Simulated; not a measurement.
**Ni on the 1x1 (110) surface of zinc-blende InP (cut with top plane In + P), one in a 2x1 cell, started at the site 'top In'**

Host crystal: zinc-blende InP, with a band gap (PBE, scalar-relativistic without spin-orbit coupling).

All values below come from PBE (plane waves to 420 eV, PAW).

Set-up: 21 atoms, 8.9 Å thick at the start under the adsorbate (thin: gaps and levels are the slab's own); mesh 3x4x1; 0.01 eV smearing; dipole correction on; 8 atoms held, the rest relaxed; held to the start's symmetry, so lower structures may exist; spin-polarised, ending with about 0.2 μB a cell, a value that depends on the mesh; orders that need a larger cell were not tried, no spin-orbit, no U, no dispersion correction. The slab shows no gap over 0.04 eV on its mesh. At the end it is bonded to In + 2 P. In PBE this state lies 0.55 eV over the lowest of the starts that converged ('bridge In-P (span 5.2 Å)', where the adsorbate ended below the top plane of the host).

```json
{
 "adsorption energy against an atom of fcc Ni, ferromagnetic": "1.49 eV",
 "work_function_of_the_top_face": "4.23 eV",
 "change_of_the_step_from_the_bottom_to_the_top_vacuum_level_against_the_clean_slab": "-0.19 eV",
 "energy_released_by_relaxation": "2.27 eV",
 "height of the binding atom over the mean of the host atoms within 0.3 Å of the top one": "1.598 bohr",
 "nearest_host_atoms_of_the_binding_atom": "P at 2.16 Å, P at 2.16 Å, In at 2.45 Å",
 "largest_move_of_a_host_atom": "0.38 Å",
 "note": "in the relaxation the adsorbate left its starting site by 1.5 Å",
 "cost": "very roughly 90 core-minutes"
}
```

A negative adsorption energy means that the adsorbate is more stable on the surface than in its reference.
